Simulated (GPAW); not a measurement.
A self-consistent single point of a defect of Cu (1 atoms in the cell) with GPAW.

Level of theory: PBE, GPAW PAW datasets PBE (gpaw-data 1.0.1) (plane waves; GPAW).

The change in words: 2 x 1 x 1 supercell, one Cu atom taken out, nothing relaxed; kpts: 12 12 12 → 6 12 12. Reference geometry:
```
CELL_PARAMETERS angstrom
      0.00000     1.81042     1.81042
      1.81042     0.00000     1.81042
      1.81042     1.81042     0.00000
ATOMIC_POSITIONS crystal
  Cu 0.00000 0.00000 0.00000
```

Reference input (self-consistent single point, DFT PBE, plane waves, GPAW PAW datasets PBE (gpaw-data 1.0.1)): mode = pw; ecut = 850 eV; xc = PBE; kpts = 12 12 12; mesh shift (steps) = 0 0 0; occupations.name = methfessel-paxton; occupations.width = 0.1 eV; occupations.order = 0; nbands = -5; convergence.density = 1e-05 e/electron; convergence.energy = 1e-05 eV/electron; symmetry.symmorphic = false. This run's input differs from it in these lines:

```diff
@@ -5,6 +5,6 @@
 atoms = Atoms(['Cu'],
-              cell=[[0.000000, 1.810415, 1.810415],
+              cell=[[0.000000, 3.620830, 3.620830],
                     [1.810415, 0.000000, 1.810415],
                     [1.810415, 1.810415, 0.000000]],
-              scaled_positions=[[0.000000, 0.000000, 0.000000]],
+              scaled_positions=[[0.500000, 0.000000, 0.000000]],
               pbc=True)
@@ -13,3 +13,3 @@
             xc='PBE',
-            kpts={'size': (12, 12, 12), 'gamma': True},
+            kpts={'size': (6, 12, 12), 'gamma': True},
             occupations={'name': 'methfessel-paxton', 'width': 0.1, 'order': 0},
```

Log, with long lists cut:

```
     iter     time        total  log10-change:
                         energy   eigst   dens
iter:   1 --:--:--    -3.574783
iter:   2 --:--:--    -3.243997   -1.88  -1.20
iter:   3 --:--:--    -2.966653   -1.25  -1.36
iter:   4 --:--:--    -2.984177   -2.39  -1.74
iter:   5 --:--:--    -2.956623   -2.64  -1.80
iter:   6 --:--:--    -2.953521   -2.76  -2.34
iter:   7 --:--:--    -2.953645   -4.31  -2.49
iter:   8 --:--:--    -2.952395   -3.67  -2.63
iter:   9 --:--:--    -2.952382   -6.32  -3.45
iter:  10 --:--:--    -2.952385c  -6.02  -3.63
iter:  11 --:--:--    -2.952379c  -6.58  -3.76
iter:  12 --:--:--    -2.952377c  -6.48  -4.06
iter:  13 --:--:--    -2.952377c  -8.80c -4.72
iter:  14 --:--:--    -2.952377c  -8.81c -4.73
iter:  15 --:--:--    -2.952377c  -8.86c -4.85
iter:  16 --:--:--    -2.952377c  -9.79c -4.96
iter:  17 --:--:--    -2.952377c -10.18c -5.00
iter:  18 --:--:--    -2.952377c  -9.59c -5.04c
Converged after 18 iterations.

Dipole moment: (-0.000000, -0.000000, -0.000000) |e|*Ang

Energy contributions relative to reference atoms: (reference = -45021.451841)

Kinetic:        -13.341659
Potential:      +10.060113
External:        +0.000000
XC:              +0.266221
Entropy (-ST):   -0.002563
Local:           +0.064230
SIC:             +0.000000
--------------------------
Free energy:     -2.953658
Extrapolated:    -2.952377

Showing only first 2 kpts
 Kpt  Band  Eigenvalues  Occupancy
  0     3     -0.55625    2.00000
  0     4      0.41665    2.00000
  0     5      0.41665    2.00000
  0     6      4.89624    0.00000

  1     3     -0.32279    2.00000
  1     4      0.06685    2.00000
  1     5      0.36911    2.00000
  1     6      5.85090    0.00000

Fermi level: 1.53416

No gap
No difference between direct/indirect transitions
Energy (eV): -2.952377

Forces in eV/Ang:
  0 Cu    0.00000    0.00000    0.00000

Stress tensor:
     0.040332     0.012356     0.012356
     0.012356     0.040327    -0.012356
     0.012356    -0.012356     0.040327
Stress (GPa, Voigt): [ 6.4619  6.4611  6.4611 -1.9797  1.9796  1.9796]
```

The run converged in 18 iterations. GPAW prints stress with tension positive. Against the reference run the free energy goes up by 753 meV/atom. This is not the formation energy of an isolated vacancy: with one of two atoms gone, the periodic cell lacks every second close-packed plane, and half of all sites are empty.

The starting cell has typed, rounded lattice constants, without a prior relaxation at this level. Its lattice was rescaled by up to half a per cent. Spin polarisation is off.

Cost on one core of a shared machine: roughly 50 s.
